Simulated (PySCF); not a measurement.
PySCF 2.14.0, CCSD(T) (frozen core)/cc-pvdz: oxalic acid (O=C(O)C(=O)O), 8 atoms. The geometry is a generated start, not checked to be a minimum at this level.

* **basis**: cc-pvdz
* **two-electron scheme**: exact four-centre integrals
* **frozen core**: true
* **mol.max_memory**: 7000 MB
* **mf.init_guess**: minao (default)
* **mf.DIIS**: CDIIS (default)
* **mf.diis_space**: 8 (default)
* **mf.conv_tol**: 1e-09 (default)
* **basis functions (reference run)**: 94

```xyz
8

O     -1.0097     0.8498    -1.1544
C     -0.7307     0.2471    -0.0085
O     -1.5040     0.1010     0.8945
C      0.7321    -0.2425     0.0111
O      1.0059    -0.8642     1.1468
O      1.5099    -0.0783    -0.8849
H     -1.9308     1.1612    -1.1689
H      1.9275    -1.1740     1.1643
```

Differences are taken against the run with all virtual orbitals; no run here is proven converged. Each setting ran once; only counts and results are compared.

Settings tried, all else as in the reference:
- FNO threshold = 0.0003
- FNO threshold = 0.003
- FNO threshold = 0.001
- FNO threshold = 3e-05
- FNO threshold = 0.0001

Task: Sort the settings: which keep to the reference within 1.0 meV/atom in energy, and which don't?

Result: Within it: FNO threshold = 3e-05; FNO threshold = 0.0001. Outside: FNO threshold = 0.0003; FNO threshold = 0.001; FNO threshold = 0.003.

| setting | frozen orbitals (core included) | energy against the reference |
|---|---|---|
| the reference | — | — |
| FNO threshold = 3e-05 | 6 | under 0.001 meV/atom |
| FNO threshold = 0.0001 | 8 | +0.52 meV/atom |
| FNO threshold = 0.0003 | 12 | +3.9 meV/atom |
| FNO threshold = 0.001 | 28 | +40 meV/atom |
| FNO threshold = 0.003 | 39 | +82 meV/atom |

Total energies are compared; such shifts often cancel in part in energy differences. The FNO energies hold the MP2 energy of the dropped orbitals. Also tried and not ranked: FNO threshold = 1e-05 (same energy as a listed run); FNO threshold = 1e-06 (same energy as a listed run). The tolerance is a choice made for this comparison.
